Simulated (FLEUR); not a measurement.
**Converging the basis cutoff: C (R-3m, 2 atoms in the cell)**

```yaml
crystal:
  lattice:
    - [0.00000, 1.79242, 1.79242]
    - [1.79242, 0.00000, 1.79242]
    - [1.79242, 1.79242, 0.00000]
  atoms:
    - { symbol: C, position: [0.00805, 0.00805, 0.00805] }
    - { symbol: C, position: [0.25000, 0.25000, 0.25000] }
```

Level of theory: PBE, all-electron FLAPW (FLEUR), scalar-relativistic valence.

Base settings: Kmax = 4 1/bohr; GmaxXC = 20 1/bohr; xcFunctional = pbe; jspins = 1; l_soc = F; mode = hist; fermiSmearingEnergy = 0.00036749 Htr; mesh (inpgen div1-3) = 4 4 4; inpgen gamma flag = true; Gmax = 20 1/bohr.

Moved along: Gmax, GmaxXC.

The mesh stays at the base's, so the ladder's end is converged at best in this setting alone.

Only quantities that move along the ladder and can be compared are tabulated.

The starting cell has typed, rounded lattice constants, without a prior relaxation at this level. Its lattice was rescaled by up to half a per cent. One atom was moved a little off its site on purpose. Values depend on the basis (sphere radii, cutoffs, local orbitals), which need not be converged. In the base run, forces exceed 1 eV/Å.

| Kmax | free energy less the last step's (meV/atom) | largest difference of a force vector from the last step's (eV/Å) |
|---|---|---|
| 2.37 1/bohr | 5307.79 | 1.949 |
| 2.53 1/bohr | 4282.51 | 1.482 |
| 2.68 1/bohr | 3392.97 | 0.903 |
| 2.83 1/bohr | 2729.02 | 0.436 |
| 2.97 1/bohr | 2082.15 | 0.082 |
| 3.1 1/bohr | 1777.03 | 0.039 |
| 3.35 1/bohr | 1095.60 | 0.233 |
| 3.58 1/bohr | 697.84 | 0.169 |
| 3.79 1/bohr | 414.91 | 0.094 |
| 4 1/bohr | 265.84 | 0.040 |
| 4.2 1/bohr | 139.70 | 0.002 |
| 4.38 1/bohr | 79.12 | 0.011 |
| 4.65 1/bohr | 35.73 | 0.008 |
| 4.9 1/bohr | 15.66 | 0.003 |
| 5.29 1/bohr | 0.00 | 0.000 |

Coarsest Kmax that holds the free energy within 5 meV/atom: not settled: the last two steps still differ by 16 meV/atom, over half the tolerance, so the ladder does not show it.

Coarsest Kmax that holds the forces within 0.02 eV/Å of the last step, with all finer ones: 4.2 1/bohr; the step before is off by 0.040 eV/Å.
